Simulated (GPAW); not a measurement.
GPAW run on MgS (C2/c, 4 atoms in the cell): self-consistent single point.

Level of theory: PBE, GPAW PAW datasets PBE (gpaw-data 1.0.1) (plane waves; GPAW 25.7.0).

```
MgS
1.0
    3.15804    -2.30785     0.00000
    3.15804     2.30785     0.00000
   -1.14625     0.00000     6.82048
Mg S
2 2
Direct
  0.00000   0.50000   0.00000
  0.50000   0.00000   0.50000
  0.58160   0.41840   0.25000
  0.41840   0.58160   0.75000
```

Reference input (self-consistent single point, DFT PBE, plane waves, GPAW PAW datasets PBE (gpaw-data 1.0.1)): mode = pw; ecut = 400 eV; xc = PBE; kpts = 6 6 4; mesh shift (steps) = 0 0 0; occupations.name = fermi-dirac; occupations.width = 0.1 eV; nbands = -8; symmetry.symmorphic = false; symmetry.tolerance = 0.0005; maxiter = 120. This run's input differs from it in these lines:

```diff
@@ -18,4 +18,5 @@
             occupations={'name': 'fermi-dirac', 'width': 0.1},
-            nbands=-8,
-            symmetry={'symmorphic': False, 'tolerance': 0.0005},
+            nbands=-4,
+            convergence={'bands': -2},
+            symmetry={'point_group': False},
             maxiter=120)
```

Log, with long lists cut:

```
     iter     time        total  log10-change:
                         energy   eigst   dens
iter:   1 --:--:--   -16.872933   +0.07
iter:   2 --:--:--   -16.626083   -0.58  -1.03
iter:   3 --:--:--   -15.662436   -0.31  -1.07
iter:   4 --:--:--   -15.668276   -0.82  -1.42
iter:   5 --:--:--   -15.950056   -1.18  -1.49
iter:   6 --:--:--   -15.678321   -1.20  -1.44
iter:   7 --:--:--   -15.682732   -1.98  -2.63
iter:   8 --:--:--   -15.680182c  -3.45  -2.50
iter:   9 --:--:--   -15.681041c  -3.84  -2.81
iter:  10 --:--:--   -15.680855c  -4.89  -2.66
iter:  11 --:--:--   -15.680641c  -5.45  -2.69
iter:  12 --:--:--   -15.680173c  -3.68  -2.63
   [... 2 lines left out ...]
iter:  15 --:--:--   -15.680140c  -6.08  -3.76
iter:  16 --:--:--   -15.680129c  -5.43  -3.62
iter:  17 --:--:--   -15.680133c  -6.12  -3.89
iter:  18 --:--:--   -15.680128c  -6.50  -3.75
iter:  19 --:--:--   -15.680129c  -6.91  -4.27c
iter:  20 --:--:--   -15.680128c  -6.73  -4.15c
iter:  21 --:--:--   -15.680128c  -7.38  -4.71c
iter:  22 --:--:--   -15.680128c  -7.94c -4.70c
Converged after 22 iterations.

Dipole moment: (0.000003, 0.000003, -0.000001) |e|*Ang

Energy contributions relative to reference atoms: (reference = -32614.529572)

Kinetic:         -1.935512
Potential:       +0.998753
External:        +0.000000
XC:             -14.772133
Entropy (-ST):   -0.000087
Local:           +0.028808
SIC:             +0.000000
--------------------------
Free energy:    -15.680172
Extrapolated:   -15.680128

Showing only first 2 kpts
 Kpt  Band  Eigenvalues  Occupancy
  0    14      1.79954    1.99996
  0    15      1.88859    1.99990
  0    16      3.44186    0.00721
  0    17      6.53917    0.00000

  1    14      1.72695    1.99998
  1    15      1.76995    1.99997
  1    16      4.11643    0.00001
  1    17      5.83554    0.00000

Fermi level: 2.87964

Gap: 1.396 eV
Transition (v -> c):
   [... lines left out ...]
Direct gap: 1.553 eV
   [... lines left out ...]
Energy (eV): -15.680128

Forces in eV/Ang:
  0 Mg    0.00000   -0.00000   -0.00000
  1 Mg    0.00000    0.00000    0.00000
  2 S    -0.00000   -0.12721   -0.00000
  3 S    -0.00000    0.12721    0.00000

Stress tensor:
     0.041552     0.000000    -0.000279
     0.000000     0.047119     0.000000
    -0.000279     0.000000     0.050216
Stress (GPa, Voigt): [ 6.6573  7.5493  8.0456  0.     -0.0447  0.    ]
```

The run converged in 22 iterations. GPAW prints stress with tension positive. Against the reference run the free energy stays essentially unchanged (within 1 meV/atom) and the largest force goes from 0.120 to 0.127 eV/Å. That shift is no physical effect of the symmetry or band settings: it is leftover SCF error, since the default density threshold converges the energy far better than the forces.

At such cutoffs GPAW's stress carries a finite-basis (Pulay) error, which enters relaxed cells too; its log prints stress with tension positive.

The starting cell was generated: these elements placed on a structure prototype, without a prior relaxation; it need not be a known phase or ordering of this composition.

Cost on one core of a shared machine: roughly 60 s.
